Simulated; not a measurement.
A periodic cell of TiO2 (rutile) whose third vector is tilted, so that it holds one planar fault; atoms relaxed along the normal.

```
CELL_PARAMETERS angstrom
      2.96384     0.00000     0.00000
      0.00000     6.56687     0.00000
      2.22288     0.00000    19.70062
ATOMIC_POSITIONS crystal
  Ti 0.28043 0.00000 0.95943
  Ti 0.40019 0.00000 0.13308
  O  0.94538 0.00000 0.07282
  O  0.84800 0.00000 0.20267
  O  0.39539 0.69487 0.13948
  O  0.39539 0.30513 0.13948
  Ti 0.89789 0.50000 0.13614
  Ti 0.78069 0.50000 0.95908
  O  0.81939 0.50000 0.24081
  O  0.96943 0.50000 0.04076
  O  0.77831 0.19487 0.96226
  O  0.77831 0.80513 0.96226
  Ti 0.77698 0.00000 0.29736
  Ti 0.15113 0.00000 0.46515
  O  0.69604 0.00000 0.40528
  O  0.59950 0.00000 0.53400
  O  0.14766 0.69487 0.46979
  O  0.14766 0.30513 0.46979
  Ti 0.65133 0.50000 0.46489
  Ti 0.27391 0.50000 0.30146
  O  0.57190 0.50000 0.57080
  O  0.72313 0.50000 0.36916
  O  0.27198 0.19487 0.30402
  O  0.27198 0.80513 0.30402
  Ti 0.52818 0.00000 0.62910
  Ti 0.90286 0.00000 0.79618
  O  0.44799 0.00000 0.73601
  O  0.35169 0.00000 0.86442
  O  0.89984 0.69487 0.80021
  O  0.89984 0.30513 0.80021
  Ti 0.40404 0.50000 0.79462
  Ti 0.02665 0.50000 0.63113
  O  0.32378 0.50000 0.90163
  O  0.47547 0.50000 0.69938
  O  0.02386 0.19487 0.63485
  O  0.02386 0.80513 0.63485
```

k-points: Γ-centred 9×4×2 mesh; occupations: Fermi-Dirac, 0.050 eV; spin polarisation not allowed. Spin-orbit coupling is left out.

Problem. By how much is the crystal slipped, and what fault energy does PBE give against the unslipped cell?

Solution. On the {110} plane the upper crystal moved by 9/12 of <001>, a shift of (2.22, 0.00) Å; the fault energy is 811 mJ/m² at the held height of the stack.
